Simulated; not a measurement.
The parent structure is Fe in the bcc (W type) structure (space group Im-3m, No. 229; a = 2.865 Å; ferromagnetic).

The other end (x = 1) is Cr in the bcc (W type) structure (space group Im-3m, No. 229; non-magnetic): 11.32 Å³/atom, gap zero.

Method: r2SCAN (plane waves to 500 eV, PAW, without spin-orbit coupling).

For the base:

```
Item                   Result
-------------------  --------
Largest site moment   2.79 μB
Volume per atom      11.75 Å³
```

The change: Cr replaces 25.0 % of the Fe, ordered in a cell of 4 atoms (starting symmetry Cmmm) and fully relaxed.

Tabulated Pauling electronegativity and covalent radius: Fe 1.83, 1.32 Å; Cr 1.66, 1.39 Å.

Starting cell:

```
CrFe3
1.0
   -1.42790     1.42790    -1.42790
    1.42790    -1.42790    -1.42790
   -5.71159    -5.71159     0.00000
Fe Cr
3 1
Direct
  0.00000   0.00000   0.00000
  0.50000   0.50000   0.75000
  0.00000   0.00000   0.50000
  0.50000   0.50000   0.25000
```

How does this affect the largest site moment?

The largest site moment falls by 0.07 μB (2.79 μB → 2.72 μB).

What happens to the volume per atom?

The volume per atom drops by 0.245 Å³ to 11.51 Å³.

What does the calculation give for the mixing energy after the change?

The mixing energy comes out as +0.06 eV/atom (to 0.01 eV only: unlike meshes or grids).

Other magnetic orders, which the real material may have, were not ruled out. Each cell is one ordered arrangement of few atoms, which overstates ordering effects compared with a random alloy. Stability against distortions was not tested. Seeded moments were not kept for x(Cr) = 0.25, 4 atoms, Cmmm and Fe → Cr. Spin-polarised in the final run: CrFe3 and base; the other runs are not. Real Cr is antiferromagnetic at low temperature and ambient pressure, an order that this cell doesn't hold.

The program is a quantum-chemistry and plane-wave code.
